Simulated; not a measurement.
# Response to strain in CdS

Start from CdS in the wurtzite structure (space group P6_3mc, No. 186; a = 4.124 Å, c = 6.708 Å). Axes: x lies along a and z along c of the hexagonal cell.

Strains are applied to the cell and any free atomic positions relax; under biaxial strain the out-of-plane vector relaxes too.

Computed with PBEsol (plane waves to 420 eV, PAW, no spin-orbit coupling).

| case | electron mass | ratio −ε⊥/ε∥ | shortest interatomic distance |
|---|---|---|---|
| base | 0.11 mₑ along c, 0.12 mₑ across (at Γ) | – | 2.521 Å |
| biaxial strain −3.00 %, plane normal [001], relaxed out of plane | (withheld) | 0.95 | 2.496 Å |
| biaxial strain −2.40 %, plane normal [001], relaxed out of plane | 0.11 mₑ along k, 0.12 mₑ across (at Γ) | 0.95 | 2.500 Å |
| biaxial strain −1.80 %, plane normal [001], relaxed out of plane | 0.11 mₑ out of plane, 0.12 mₑ in plane (at Γ) | 0.96 | 2.505 Å |
| biaxial strain −1.20 %, plane normal [001], relaxed out of plane | 0.11 mₑ out of plane, 0.12 mₑ in plane (at Γ) | 0.96 | (withheld) |
| biaxial strain −0.60 %, plane normal [001], relaxed out of plane | 0.11 mₑ out of plane, 0.12 mₑ in plane (at Γ) | – | (withheld) |

### Question
Fill in the withheld entries from the trend.

### Answer

- biaxial strain −3.00 %, plane normal [001], relaxed out of plane, electron mass: 0.11 mₑ out of plane, 0.13 mₑ in plane (at Γ)
- biaxial strain −1.20 %, plane normal [001], relaxed out of plane, shortest interatomic distance: 2.510 Å
- biaxial strain −0.60 %, plane normal [001], relaxed out of plane, shortest interatomic distance: 2.515 Å

The levels and masses belong to the bands next to the band gap. Effective masses come from finite differences of ±0.01 Å⁻¹. Along k means along the line from Γ to the band edge. No phonon test of stability was made.

The program is a code for electronic structure.
